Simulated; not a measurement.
```xyz
24
Lattice="3.3711 0.0000 0.0000 0.0000 3.3711 0.0000 0.0000 0.0000 28.8806" Properties=species:S:1:pos:R:3 pbc="T T T"
Ca     0.0000     0.0000    -0.0296
O      1.6856     1.6856     0.0239
Ca     1.6856     1.6856     2.4310
O      0.0000     0.0000     2.4268
Ca     0.0000     0.0000     4.8638
O      1.6856     1.6856     4.8639
Ca     1.6856     1.6856     7.2968
O      0.0000     0.0000     7.2967
Ca     0.0000     0.0000     9.7296
O      1.6856     1.6856     9.7338
Ca     1.6856     1.6856    12.1902
O      0.0000     0.0000    12.1367
Cd     0.0000     0.0000    14.5712
O      1.6856     1.6856    14.5686
Cd     1.6856     1.6856    16.9458
O      0.0000     0.0000    16.9433
Cd     0.0000     0.0000    19.3289
O      1.6856     1.6856    19.3287
Cd     1.6856     1.6856    21.7123
O      0.0000     0.0000    21.7125
Cd     0.0000     0.0000    24.0954
O      1.6856     1.6856    24.0979
Cd     1.6856     1.6856    26.4700
O      0.0000     0.0000    26.4726
```

Methods: PBE (plane waves to 420 eV, PAW); HSE06 with spin-orbit coupling (plane waves to 420 eV, PAW). Geometries and values that name no level are of the first. Values not marked SOC have no spin–orbit coupling; PBE gaps are too small against experiment. Its k-point mesh 9×9×1, Fermi–Dirac width 0.01 eV. HSE06 ran on meshes of its own (5×5×4, 5×5×1); its edges and gaps are taken over the mesh and over extra points off it, mostly where PBE has its edges.

**Question.** This cell holds two materials in layers. Name them, and give its gap and band alignment.

**Answer.** A (001) superlattice of 6 layers of CaO and 6 of CdO (both in the rock salt type), in-plane lattice that of CdO; the cell holds Ca6O12Cd6. Offsets are the edge of CdO less that of CaO.
The strain of bulk CaO held on this lattice, in plane and along the normal is -1.32 %, then +0.77 %. The PBE gap of the superlattice over the mesh and listed points off it comes out as 0.25 eV. The HSE06+SOC gap of the superlattice over the mesh and listed points off it is 1.39 eV and the valence offset (HSE06+SOC) is +0.34 eV. The conduction offset (HSE06+SOC) is -4.14 eV and the alignment (HSE06+SOC) is type I (straddling).
